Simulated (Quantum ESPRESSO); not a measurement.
**A self-consistent single point of NbH (I4mm, 2 atoms in the cell) with Quantum ESPRESSO**

Computed with PBEsol, PSlibrary PAW (PBE) pseudopotentials (plane waves; Quantum ESPRESSO).

This input was run:

```fortran
&control
   calculation = 'scf'
   prefix = 'NbH'
   outdir = './tmp/'
   pseudo_dir = './'
   tprnfor = .true.
   tstress = .true.
/
&system
   ibrav = 7
   celldm(1) = 6.0430795849
   celldm(3) = 1.234812030545
   nat = 2
   ntyp = 2
   ecutwfc = 55
   ecutrho = 330
   occupations = 'smearing'
   smearing = 'fermi-dirac'
   degauss = 0.0073499
   input_dft = 'pbesol'
/
&electrons
   conv_thr = 1.0d-10
   mixing_beta = 0.4
/
ATOMIC_SPECIES
Nb    92.9064  Nb.pbe-spn-kjpaw_psl.1.0.0.UPF
H      1.0080  H.pbe-kjpaw_psl.1.0.0.UPF
ATOMIC_POSITIONS bohr
Nb    0.0000000000    0.0000000000    0.0944846971
H     0.0000000000    0.0000000000    3.7310336865
K_POINTS automatic
10 10 10  0 0 0
```

Output (repeated stretches shortened):

```
     file Nb.pbe-spn-kjpaw_psl.1.0.0.UPF: wavefunction(s)  4S 4P 4D renormalized
     file H.pbe-kjpaw_psl.1.0.0.UPF: wavefunction(s)  1S renormalized
     G-vector sticks info
     --------------------
     sticks:   dense  smooth     PW     G-vecs:    dense   smooth      PW
     Sum         767     517    185                13821     7549    1675

     bravais-lattice index     =            7
     lattice parameter (alat)  =       6.0431  a.u.
     unit-cell volume          =     136.2529 (a.u.)^3
     number of atoms/cell      =            2
     number of atomic types    =            2
     number of electrons       =        14.00
     number of Kohn-Sham states=           11
     kinetic-energy cutoff     =      55.0000  Ry
     charge density cutoff     =     330.0000  Ry
     scf convergence threshold =      1.0E-10
     mixing beta               =       0.4000
     number of iterations used =            8  plain     mixing
     Exchange-correlation= PBESOL
                           (   1   4  10   8   0   0   0)

     crystal axes: (cart. coord. in units of alat)
               a(1) = (   0.500000  -0.500000   0.617406 )
               a(2) = (   0.500000   0.500000   0.617406 )
               a(3) = (  -0.500000  -0.500000   0.617406 )

     reciprocal axes: (cart. coord. in units 2 pi/alat)
               b(1) = (  1.000000 -1.000000  0.000000 )
               b(2) = (  0.000000  1.000000  0.809840 )
               b(3) = ( -1.000000  0.000000  0.809840 )

     ./Nb.pbe-spn-kjpaw_psl.1.0.0.UPF
     Pseudo is Projector augmented-wave + core cor, Zval = 13.0
     Shape of augmentation charge: PSQ
     Using radial grid of 1227 points,  6 beta functions with:
     Q(r) pseudized with 0 coefficients

     ./H.pbe-kjpaw_psl.1.0.0.UPF
     Pseudo is Projector augmented-wave, Zval =  1.0
     Shape of augmentation charge: PSQ
     Using radial grid of  929 points,  2 beta functions with:
     Q(r) pseudized with 0 coefficients

     atomic species   valence    mass     pseudopotential
     Nb               13.00    92.90640     Nb( 1.00)
     H                 1.00     1.00800     H ( 1.00)

      8 Sym. Ops. (no inversion) found

   Cartesian axes

     site n.     atom                  positions (alat units)
         1        Nb     tau(   1) = (   0.0000000   0.0000000   0.0156352  )
         2        H      tau(   2) = (   0.0000000   0.0000000   0.6174060  )

     number of k points=   102  Fermi-Dirac smearing, width (Ry)=  0.0073

     Number of k-points >= 100: set verbosity='high' to print them.

     Dense  grid:    13821 G-vectors     FFT dimensions: (  36,  36,  36)

     Smooth grid:     7549 G-vectors     FFT dimensions: (  27,  27,  27)

     Initial potential from superposition of free atoms

     starting charge      13.9987, renormalised to      14.0000

     Self-consistent Calculation

     iteration #  1     ecut=    55.00 Ry     beta= 0.40
     Davidson diagonalization with overlap
     ethr =  1.00E-02,  avg # of iterations =  2.2

     Threshold (ethr) on eigenvalues was too large:
     Diagonalizing with lowered threshold

     Davidson diagonalization with overlap
     ethr =  3.67E-04,  avg # of iterations =  1.4

     total energy              =    -331.27086832 Ry
     estimated scf accuracy    <       0.05426829 Ry

     iteration #  2     ecut=    55.00 Ry     beta= 0.40
     Davidson diagonalization with overlap
     ethr =  3.88E-04,  avg # of iterations =  1.9

     total energy              =    -331.27498099 Ry
     estimated scf accuracy    <       0.00468162 Ry

     iteration #  3     ecut=    55.00 Ry     beta= 0.40
     Davidson diagonalization with overlap
     ethr =  3.34E-05,  avg # of iterations =  2.2

     total energy              =    -331.27555883 Ry
     estimated scf accuracy    <       0.00047505 Ry

   [... 3 blocks of this kind left out ...]

     iteration #  7     ecut=    55.00 Ry     beta= 0.40
     Davidson diagonalization with overlap
     ethr =  2.10E-10,  avg # of iterations =  2.2

     total energy              =    -331.27559797 Ry
     estimated scf accuracy    <          4.6E-09 Ry

     iteration #  8     ecut=    55.00 Ry     beta= 0.40
     Davidson diagonalization with overlap
     ethr =  3.25E-11,  avg # of iterations =  1.2

     End of self-consistent calculation

     Number of k-points >= 100: set verbosity='high' to print the bands.

     the Fermi energy is    17.2624 ev

!    total energy              =    -331.27559797 Ry
     estimated scf accuracy    <          8.0E-11 Ry
     smearing contrib. (-TS)   =      -0.00231155 Ry
     internal energy E=F+TS    =    -331.27328643 Ry

     The total energy is F=E-TS. E is the sum of the following terms:
     one-electron contribution =     -13.98446546 Ry
     hartree contribution      =      15.38752879 Ry
     xc contribution           =     -19.14165746 Ry
     ewald contribution        =     -98.76223558 Ry
     one-center paw contrib.   =    -214.77245672 Ry

     convergence has been achieved in   8 iterations

     Forces acting on atoms (cartesian axes, Ry/au):

     atom    1 type  1   force =     0.00000000    0.00000000   -0.01802072
     atom    2 type  2   force =     0.00000000   -0.00000000    0.01802072

     Total force =     0.025485     Total SCF correction =     0.000009

          total   stress  (Ry/bohr**3)                   (kbar)     P=      -56.34
  -0.00040564   0.00000000   0.00000000          -59.67        0.00        0.00
   0.00000000  -0.00040564  -0.00000000            0.00      -59.67       -0.00
   0.00000000  -0.00000000  -0.00033762            0.00       -0.00      -49.67

   JOB DONE.
```

The run converged in 8 iterations.

The starting cell comes from a database of computed structures (which also holds hypothetical and non-ambient phases and stackings), without a prior relaxation at this level. Its lattice was rescaled by up to half a per cent. One atom was moved a little off its site on purpose. Spin polarisation is off. With a pressure of about -6 GPa the cell is away from its equilibrium volume at this level.
